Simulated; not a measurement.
Structure of amorphous Zr18Si48O132 (periodic cell):

```
Zr3O22Si8
1.0
   14.41039     0.04193     0.01169
    0.04193    13.90564    -0.06119
    0.01169    -0.06119    14.47939
Zr Si O
18 48 132
Cartesian
  1.50317   3.35771   3.94312
  7.76921   1.64379   5.19797
 13.74907   6.93011   7.05893
  7.41098   2.26299   8.96087
  6.96680   1.79041  12.42260
  4.82393   3.61984  10.46243
 12.69976   2.21956   2.79336
 12.33718   4.39434  13.47862
  0.66575  13.02788  11.72933
 13.76553   5.85395  10.27616
 12.78700   0.70852  14.06586
  7.36117   3.74868   1.11061
 14.17595   0.14807   5.54147
  8.64103  12.40843   4.99584
 10.87941   4.84713   8.53266
  8.08480   4.84358   4.77237
  8.98758   6.33524  13.31642
  4.50758   1.44731   1.97692
 10.82748  10.71739   3.11041
  7.52525   7.04198   2.15569
  1.33658   3.42599   9.75398
 12.83213  11.34380   0.77702
  3.34314  12.89931   3.57615
 10.23381   9.10876   5.43541
  2.22048   8.34054   5.70196
 10.78983   3.62150   5.33112
  5.78246  11.38233   2.79760
  9.92747   1.33283   1.37930
  7.24647   9.21960   4.50753
  4.56002   6.62376  11.93987
  1.55565  10.55721   9.46488
  5.47046  13.82100   9.96270
  7.22571   6.62845   7.81486
  3.27212   6.22357   4.07950
 11.92428   2.62404  10.68812
 11.15731   9.76484  10.56249
  9.51584   1.13888  11.25521
  3.75572   1.32511   5.24652
  3.16284   9.14453  11.37583
  8.02246   4.84391  10.26293
  1.15439  10.93652   4.46956
  5.69220  13.69219   6.98141
  7.67317   9.63761  13.42147
  3.54019  11.66717  13.07656
  3.27788  12.83663   8.22757
  3.66846   3.03601  13.65181
 11.44968   6.42066   4.46441
  5.49441   7.88147   0.03033
  6.43017  12.37353  12.36907
 13.52899   9.16916   8.63901
 11.65443  12.72369  11.07547
  9.63848   8.22755   8.34329
  9.58451   8.93720   0.87491
  0.95390   0.70448   8.63520
 10.87325  13.68936   6.18920
  7.52540  13.70112   2.06030
 12.97981   5.07107   2.17173
  5.01546   7.58788   6.10306
  0.66055   2.60841  12.69852
  1.73120   6.99267  12.61500
 11.90280   8.91545  13.47601
  3.57844   9.80946   1.07536
 12.44236   0.41945   8.71772
  0.58479   9.59073   1.96618
  3.89625   4.38032   1.76443
 14.12958   7.28713   0.33885
  1.06326   2.30065   8.56431
  5.66855   6.95095   7.44019
 13.59013   1.40098   1.22212
  8.17217   0.89989  10.35358
  8.95596   3.99254   9.17309
  4.82145  10.29329   2.06555
 14.17316   4.28148   3.00660
  0.88884  11.32909  10.72733
  5.55617   1.34083  10.79200
  3.10565   6.13347  12.49928
  3.99430   8.36929   0.42653
 11.22538   0.57237   7.64660
  9.92478   9.12832   9.69349
 13.93737   7.68442   9.21805
 13.90789   0.33030   7.79222
  2.09194   8.59098  12.48290
 10.98067   1.26497   2.64875
 10.34060   8.97262   7.04500
  7.32824  11.00035  12.56580
  1.19138   7.37419   6.48352
  0.44181   3.08938  11.11351
  2.32434  11.63730   3.57283
  7.12020  13.75425  12.84770
  8.73910   7.53787   1.15631
 10.41961   7.66782   4.67172
  7.11391   3.58052  10.86577
  9.58203   0.43495   5.40157
 10.89422   3.71283   6.93615
  2.23691   2.80573  12.93779
  4.79471   3.14407  12.47850
 11.52447   8.86819  11.89124
  3.57807   4.44252   0.16947
 10.21138   6.72040   8.54742
 12.06906   3.03167   4.62976
  3.70093   5.80644   2.54605
  0.71971   4.81001   9.20340
  5.07863   5.55107  10.87028
  2.98478  13.79563   4.90623
  0.01399   1.54190   4.16976
 12.44384   9.87433   9.59114
 10.45366   2.05993  10.28657
  2.43032   9.26626   9.92737
  7.83038   5.22758  14.45730
 12.96692  12.96062  12.02983
 12.82984   5.54226  12.06258
 14.33097  10.69585   0.93071
  6.77220   2.62486  14.15641
  5.70642   3.12610   8.71033
 12.66918   6.38326   5.49408
  3.67761  10.60527  11.83991
  2.19116   9.49986   1.84809
 12.07409   6.18409   2.98029
 10.22747   9.44829   2.25771
  2.91690   3.44448  10.03296
 10.47988  13.74238  11.55763
  9.66902  11.81576   3.41198
 13.03191   8.76448   7.13707
  0.19560  10.06461   3.47725
  6.97002  13.27439   6.07414
  6.08461  12.53910  10.74890
  8.96831   1.94913  12.53809
  7.23032   5.85728   9.23888
  3.30950  13.79024   2.22729
 14.17709   3.48777  13.75678
  8.31510   8.29836  12.77116
  4.65736   6.40888   4.98891
  2.52003   2.38257   5.39409
 12.30927  13.74918   5.36885
  0.75345   6.55269  11.43184
  0.34583  12.18445   5.15814
 10.62443   5.39039  13.77693
  4.87747  12.33536   3.74786
 12.07585  11.29154   2.24362
 11.23210  10.10752   4.60308
  2.54918  11.46246   8.55383
  6.79781  12.22545   1.82918
 12.13527   2.59386  12.29810
  8.77695   5.62054  11.44800
  5.54167   6.78169  13.25925
 12.84193   1.64662   9.70233
 12.04245  10.40542  14.11186
  6.86106   3.38184   4.68632
  2.23433   5.06078   4.57979
  6.27332   9.21044  14.16494
 13.24039   8.04129  13.73595
  1.74306   9.89671   5.56670
 10.90541   1.29033   0.06179
  6.11703   8.65725   5.50166
  5.37025   3.68835   1.96428
 14.34211   8.15219   1.70257
  0.19065   1.01105  12.83006
 10.67518   8.20492  14.30752
  6.81869  10.67916   3.89702
  0.38132  10.11397   8.44292
  7.87743   1.92576   7.08085
  3.66448   8.39344   6.48264
  8.70342  10.11268   0.18759
  8.94216  13.92452   1.29149
  1.12064   6.76983  14.11514
 12.09167   3.83455   1.59301
  2.84630   3.24345   2.46347
  7.77906  13.88147   3.69843
  2.31282  12.69880  12.79466
  5.01131  12.34523  13.19102
  6.22086   0.17717   8.56335
  6.12428   7.13738   1.35643
  3.90390  13.53718   9.56769
  3.94693   1.82427   0.12553
  6.39229   0.91949   1.73722
  4.52607  12.55021   7.20017
  2.07843  -0.02271   7.68387
  4.71328   1.65458   3.99817
 10.37862   5.17480   4.76638
  7.77029   5.56630   2.84083
  7.83142   5.79640   6.50117
  7.54429   8.10324   3.39243
 10.16478  12.21588   6.32892
  2.51329   7.67497   4.20264
 12.73005   5.65201   8.25866
 13.37873   5.87688   0.76749
  4.41505   8.10968  11.25270
  8.04234   8.05366   8.00650
  4.83679   1.10645   6.48694
  3.25016  10.96636   0.00672
 12.00665   4.13186  10.08382
  8.66456   9.68563   5.22028
 12.18771  12.99009   9.52118
  8.97953   2.66819   1.58854
 12.93683  12.84659   0.25276
 10.90635  11.27661  11.09804
  0.93640   0.12015  10.11679
  9.28921   3.07332   4.90325
```

Methods: PBE, scalar-relativistic without spin-orbit coupling; r2SCAN, scalar-relativistic without spin-orbit coupling. Neutral PBE cell, which sets geometry, pressure and energy: sampling: a 2×2×2 Γ-centred mesh; Fermi-Dirac width 0.02 eV; no spin polarisation.

A CHGNet melt-quench gave the starting glass, which DFT then relaxed. O atoms were pushed apart under 1.9 Å during the dynamics, to hinder bonds among them. The hot cell started wider than the set density and was brought back towards it in steps. It is the lowest in DFT energy of 8 quenches. It is a model cell: composition and starting density were chosen by hand, and all elements were melted together. No dispersion term was used. Its density started from a set value of 2.92 and ended at 2.92 g/cm³. The simulated quench (nominally 300 K/ps over its main leg) is rapid and tends to freeze in more defects than a deposited or slowly cooled glass has. One small periodic cell is one sample of the glass; other quenches scatter about these values. The volume was held where the preparation left it and the shape relaxed.

Question: Give the pressure, the energy against reference phases and the spacing of the highest filled and lowest empty levels.

Answer: 
| Quantity | Value |
|---|---|
| Pressure on a 2×2×2 Γ-centred mesh | 0.79 GPa |
| Largest force and stress component on that mesh (the relaxation ran on the zone centre alone) | 0.02 eV/Å and 0.8 GPa |
| Energy relative to ZrSiO4 (I4_1/amd) + alpha cristobalite (lowest mix at this level among the phases computed, not always the ambient ones) | 0.144 eV/atom |
| Gap between localised states on a 2×2×2 Γ-centred mesh (PBE) | 3.28 eV |
| Gap between localised states at the zone centre (PBE) | 3.29 eV |
| Gap between localised states at the zone centre (r2SCAN) | 3.73 eV |
| Distance between the nearest levels spread over more than a fifth of the atoms or a third of the atoms of their main element (six at least) (PBE, zone centre) | 4.58 eV |

Question: At PBE and the zone centre, how localised are the states just below and above the Fermi level (participation number: the atoms over which a state spreads)?

Answer: The highest filled state is spread over 11.3 atoms' worth, largest on O111, with weights by element (charge in smoothed Voronoi cells) O 0.95, Zr 0.03, Si 0.02. The lowest empty state is spread over 2.4 atoms' worth, largest on Zr13, with weights by element (charge in smoothed Voronoi cells) Zr 0.66, O 0.31, Si 0.04.

At PBE the levels at both edges of the gap are localised (band-tail or defect states), and the nearest spread-out levels lie 4.6 eV apart at the zone centre.

Cut-offs for bonds: Zr-Zr 3.41 Å, Zr-Si 2.93 Å, Zr-O 2.80 Å, Si-Si 2.60 Å, Si-O 1.90 Å, O-O 1.58 Å. Two cations that share two anions don't count as bonded, nor two that share one unless they lie closer than Zr-Zr 3.32 Å, Zr-Si 2.85 Å, Si-Si 2.38 Å.
